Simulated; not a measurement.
Starting structure for the (210) surface of rock-salt CaO in its 1x1 cell (cut with top plane Ca + O, bottom plane Ca + O), outermost plane spacing 1.08 Å in the ideal cut.

```xyz
22
Lattice="4.8312 0.0000 0.0000 -2.4156 5.4015 0.0000 0.0000 0.0000 27.0000" Properties=species:S:1:pos:R:3 pbc="T T T"
Ca     0.0000     3.2409     8.0985
O      2.4156     3.2409     8.0985
Ca     2.4156     1.0803     9.1788
O      0.0000     1.0803     9.1788
Ca     2.4156     4.3212    10.2591
O      0.0000     4.3212    10.2591
Ca     0.0000     2.1606    11.3394
O      2.4156     2.1606    11.3394
Ca     2.4156     0.0000    12.4197
O      0.0000     0.0000    12.4197
Ca     2.4156     3.2409    13.5000
O      0.0000     3.2409    13.5000
Ca     0.0000     1.0803    14.5803
O      2.4156     1.0803    14.5803
Ca     0.0000     4.3212    15.6606
O      2.4156     4.3212    15.6606
Ca     2.4156     2.1606    16.7409
O      0.0000     2.1606    16.7409
Ca     0.0000     0.0000    17.8212
O      2.4156     0.0000    17.8212
Ca     0.0000     3.2409    18.9015
O      2.4156     3.2409    18.9015
```

All values below come from PBE (plane waves to 420 eV, PAW).

Slab: 22 atoms, Ca11O11, 10.8 Å thick at the start; k 6x5x1, smearing 0.025 eV, dipole-corrected; all atoms relaxed; held to the part of the start's symmetry that mesh and held atoms allow; no spin, no spin-orbit, no U.

Question: Which atoms move most when this structure relaxes, how far, and what energy is gained?

Answer: the energy falls by 0.72 eV. Moves over a fifth of the largest (Å, atoms counted from 1):

| atom | Δx | Δy | Δz |
|---|---|---|---|
| Ca1 | 0.00 | -0.20 | 0.08 |
| Ca21 | 0.00 | 0.20 | -0.08 |
| O2 | 0.00 | -0.17 | 0.10 |
| O22 | 0.00 | 0.17 | -0.10 |
| Ca5 | 0.00 | 0.02 | -0.13 |
| Ca17 | 0.00 | -0.02 | 0.13 |
| O4 | 0.00 | 0.06 | 0.11 |
| O6 | 0.00 | -0.02 | -0.12 |
| O18 | 0.00 | 0.02 | 0.12 |
| O20 | 0.00 | -0.06 | -0.11 |
| Ca3 | 0.00 | 0.04 | 0.10 |
| Ca19 | 0.00 | -0.04 | -0.10 |

Path of the relaxation:

```json
[
 {"step": "1", "E − E_final (eV)": "0.722"},
 {"step": "2", "E − E_final (eV)": "0.080"},
 {"step": "3", "E − E_final (eV)": "0.066"},
 {"step": "4", "E − E_final (eV)": "0.001"},
 {"step": "5", "E − E_final (eV)": "0.000"},
 {"step": "6", "E − E_final (eV)": "0.000"}
]
```
